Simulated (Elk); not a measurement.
# Short convergence ladders for TiAl (P4mm, 2 atoms in the cell)

```yaml
crystal:
  lattice:
    - [2.84415, 0.00000, 0.00000]
    - [0.00000, 2.84415, 0.00000]
    - [0.00000, 0.00000, 4.09035]
  atoms:
    - { symbol: Ti, position: [0.00000, 0.00000, 0.01222] }
    - { symbol: Al, position: [0.50000, 0.50000, 0.50000] }
```

Base method: Elk with PBE, all-electron FP-LAPW, Elk's shipped species files, APW+lo basis with extra local orbitals.

Base settings: xctype = 20; rgkmax = 8; swidth = 0.00367493 Ha; ngridk = 5 5 4; gmaxvr = 14 1/bohr; nxlo = 2; lorbcnd = true; lmaxi = 3; maxscl = 100.

**The k-point mesh at a smearing width of 0.02 eV**

In this ladder: swidth = 0.000734986 Ha.

Only quantities that move along the ladder and can be compared are tabulated.

| ngridk | free energy less the last step's (meV/atom) |
|---|---|
| 4 4 3 | 38.43 |
| 5 5 4 | 32.39 |
| 6 6 4 | -1.17 |
| 7 7 5 | 3.55 |
| 9 9 6 | 2.45 |
| 10 10 7 | 0.96 |
| 13 13 9 | 1.10 |
| 15 15 11 | 0.08 |
| 19 19 13 | 0.00 |

Coarsest ngridk that holds the free energy within 2 meV/atom of the last step, with all finer ones: 10 10 7; the step before is off by 2.4 meV/atom.

**The width of Fermi-Dirac smearing**

In this ladder: ngridk = 8 8 7.

Narrow widths need finer meshes than wide ones, so the last steps can hold mesh noise.

Only quantities that move along the ladder and can be compared are tabulated; pressure and forces are left out, as mesh noise rules them at narrow widths.

| swidth | free energy less the last step's (meV/atom) | energy extrapolated to zero width less the last step's (meV/atom) |
|---|---|---|
| 0.0367493 Ha | -1376.94 | -84.33 |
| 0.0183747 Ha | -355.75 | -5.65 |
| 0.0110248 Ha | -128.47 | -5.09 |
| 0.00734986 Ha | -57.04 | -3.58 |
| 0.00367493 Ha | -12.32 | -0.84 |
| 0.00183747 Ha | 0.00 | 0.00 |

Widest swidth that holds the energy extrapolated to zero width within 2 meV/atom of the last step, with all finer ones: 0.00367493 Ha; the step before is off by 3.6 meV/atom.

Widest swidth that holds the free energy within 5 meV/atom: not settled: the last two steps still differ by 12 meV/atom, over half the tolerance, so the ladder does not show it.

The extrapolation to zero width removes most of the smearing's effect on the energy.

**The SCF threshold**

Moved along: epsengy.

The mesh stays at the base's, so the ladder's end is converged at best in this setting alone.

Only quantities that move along the ladder and can be compared are tabulated.

| epspot | free energy less the last step's (meV/atom) |
|---|---|
| 3.7e-05 Ha | -5.82 |
| 3.7e-06 Ha | -0.08 |
| 3.7e-07 Ha | 0.00 |
| 3.7e-08 Ha | 0.00 |
| 3.7e-09 Ha | 0.00 |

Coarsest epspot that holds the free energy within 5 meV/atom of the last step, with all finer ones: 3.7e-06 Ha; the step before is off by 5.8 meV/atom.

On the base run: the starting cell has typed, rounded lattice constants, without a prior relaxation at this level. Its lattice was rescaled by up to half a per cent. One atom was moved a little off its site on purpose. Spin polarisation is off. Values depend on the basis (sphere radii, cutoffs, local orbitals), which need not be converged. Without a gap this mesh is coarse (it stands for a supercell whose shortest vector is 14 Å).

Left out of this page: 2 runs of the series outside the window shown, repeating another row's setting, or not comparable; 4 runs of the series failed or unconverged.
